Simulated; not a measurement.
# TiAl (0 0 1) on hexagonal La2O3 (0 0 1) (film strained to the substrate, started from cuts of the bulks and a machine-learned relaxation)

A periodic stack without vacuum, TiAl (0 0 1) on hexagonal La2O3 (0 0 1) (film strained to the substrate, started from cuts of the bulks and a machine-learned relaxation): substrate slab La12O24, film Ti15Al10, surface cells [[0, -1], [3, 1]] and [[1, -1], [3, 2]], film strained by -1.4 and +2.5 %, outermost planes O/O and Ti/Ti as cut, which need not be the usual terminations and here leave the oxide slab richer in O than La2O3 and the film richer in Ti than TiAl.

The start was prepared with a machine-learned potential, and the result is one local minimum, with the in-plane cell held and forces under 0.04 eV/Å; the film can end far from its bulk form.

These are PBE (plane waves to 420 eV, PAW) values and carry that method's errors. Spin–orbit coupling is left out; the runs are not spin-polarised; PBE gaps are too small against experiment. Its k-point mesh 7×3×1, Fermi–Dirac width 0.05 eV.

- interface area = 40.3 Å²
- period = 24.20 Å
- height differences between the outermost single atoms of the two slabs at the two interfaces (the layers are rumpled, so these aren't plane spacings) = 0.31 and 0.19 Å
- La–Ti contacts across the interfaces within 1.22 times the sum of covalent radii = 22, mean 3.82 Å
- O–Ti contacts across the interfaces within 1.22 times the sum of covalent radii = 21, mean 2.03 Å

```yaml
crystal:
  lattice:
    - [3.93934, -0.00040, 0.10717]
    - [1.96875, 10.23765, 0.13484]
    - [1.19226, 2.75998, 24.26605]
  atoms:
    - { symbol: La, position: [0.40435, 0.05853, 0.24775] }
    - { symbol: La, position: [0.75936, 0.38022, 0.23757] }
    - { symbol: La, position: [0.08131, 0.73406, 0.24215] }
    - { symbol: La, position: [0.89951, 0.21210, 0.11933] }
    - { symbol: La, position: [0.18717, 0.56875, 0.11510] }
    - { symbol: La, position: [0.57090, 0.89199, 0.11279] }
    - { symbol: O, position: [0.00235, 0.97502, 0.17565] }
    - { symbol: O, position: [0.33240, 0.25104, 0.18610] }
    - { symbol: O, position: [0.68944, 0.69069, 0.17000] }
    - { symbol: O, position: [0.46758, 0.11999, 0.08119] }
    - { symbol: O, position: [0.75196, 0.43970, 0.13097] }
    - { symbol: O, position: [0.13971, 0.81073, 0.06818] }
    - { symbol: O, position: [0.95556, 0.20352, 0.01798] }
    - { symbol: O, position: [0.96860, 0.58625, 0.02630] }
    - { symbol: O, position: [0.59914, 0.93150, 0.00680] }
    - { symbol: La, position: [0.35370, 0.95803, 0.49927] }
    - { symbol: La, position: [0.69612, 0.30542, 0.50232] }
    - { symbol: La, position: [0.99974, 0.63320, 0.50179] }
    - { symbol: La, position: [0.80356, 0.14114, 0.37884] }
    - { symbol: La, position: [0.15954, 0.46412, 0.37021] }
    - { symbol: La, position: [0.49268, 0.78739, 0.37528] }
    - { symbol: O, position: [0.90683, 0.83217, 0.44430] }
    - { symbol: O, position: [0.21732, 0.28728, 0.44121] }
    - { symbol: O, position: [0.58307, 0.55115, 0.44172] }
    - { symbol: O, position: [0.36719, 0.02433, 0.36520] }
    - { symbol: O, position: [0.72165, 0.36801, 0.34027] }
    - { symbol: O, position: [0.05523, 0.69023, 0.34283] }
    - { symbol: O, position: [0.84396, 0.15268, 0.27769] }
    - { symbol: O, position: [0.19588, 0.50056, 0.25321] }
    - { symbol: O, position: [0.52214, 0.83012, 0.27469] }
    - { symbol: O, position: [0.55585, 0.94970, 0.58780] }
    - { symbol: O, position: [0.92105, 0.16272, 0.58770] }
    - { symbol: O, position: [0.94424, 0.64477, 0.60865] }
    - { symbol: O, position: [0.79459, 0.08484, 0.47894] }
    - { symbol: O, position: [0.12569, 0.40939, 0.55126] }
    - { symbol: O, position: [0.43209, 0.72335, 0.54108] }
    - { symbol: Ti, position: [0.64032, 0.22775, 0.64673] }
    - { symbol: Ti, position: [0.04783, 0.43450, 0.62636] }
    - { symbol: Ti, position: [0.43838, 0.64443, 0.62147] }
    - { symbol: Ti, position: [0.81287, 0.83077, 0.64164] }
    - { symbol: Ti, position: [0.22140, 0.03738, 0.64032] }
    - { symbol: Al, position: [0.69923, 0.00806, 0.72276] }
    - { symbol: Al, position: [0.09709, 0.21880, 0.72279] }
    - { symbol: Al, position: [0.49682, 0.42264, 0.71896] }
    - { symbol: Al, position: [0.89804, 0.60537, 0.72639] }
    - { symbol: Al, position: [0.30386, 0.80089, 0.72082] }
    - { symbol: Ti, position: [0.57311, 0.18940, 0.80162] }
    - { symbol: Ti, position: [0.97161, 0.38355, 0.81071] }
    - { symbol: Ti, position: [0.36679, 0.58753, 0.81150] }
    - { symbol: Ti, position: [0.77061, 0.78915, 0.80299] }
    - { symbol: Ti, position: [0.17170, 0.98750, 0.80364] }
    - { symbol: Al, position: [0.64335, 0.96471, 0.88863] }
    - { symbol: Al, position: [0.04756, 0.15057, 0.89379] }
    - { symbol: Al, position: [0.45237, 0.35083, 0.89033] }
    - { symbol: Al, position: [0.83464, 0.57568, 0.88862] }
    - { symbol: Al, position: [0.23581, 0.77597, 0.89225] }
    - { symbol: Ti, position: [0.50007, 0.14476, 0.99903] }
    - { symbol: Ti, position: [0.91683, 0.35077, 0.96352] }
    - { symbol: Ti, position: [0.29865, 0.54818, 0.96548] }
    - { symbol: Ti, position: [0.72566, 0.73837, 0.97887] }
    - { symbol: Ti, position: [0.11171, 0.92198, 0.98634] }
```
